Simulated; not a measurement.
The reference is PbF2 in the fluorite structure (space group Fm-3m, No. 225; a = 6.001 Å). Axes: x, y, z lie along the cube axes.

The values are results of DFT with PBE, PAW potentials and a 420 eV plane-wave cutoff, scalar-relativistic without spin-orbit coupling, not measurements.

Before the change:

| Property | Value |
|---|---|
| Electron mass | 2.5 mₑ along k, 0.51 mₑ across (at X) |
| Band gap | 4.42 eV |
| Shortest interatomic distance | 2.598 Å |

Now apply this change: tensor shear ε_xy = +0.57 % (engineering shear γ = 0.0114); the atoms relax in the strained cell.

Task: What does the calculation give for the stress, electron mass, band gap, shortest interatomic distance and energy relative to the base after the change?

Result: The stress (xx, yy, zz, yz, xz, xy; compression positive) is (0.00, 0.00, 0.01, 0.00, 0.00, -0.23) GPa; the electron mass remains 2.5 mₑ along k, 0.51 mₑ across (at X); the band gap remains 4.42 eV; the shortest interatomic distance drops by 0.006 Å, from 2.598 Å to 2.592 Å; the energy hardly moves.

Spin-orbit coupling, missing from the scalar runs, can matter with Pb. Effective masses come from finite differences of ±0.01 Å⁻¹. Along k means along the line from Γ to the band edge. Stability against distortions was not tested.
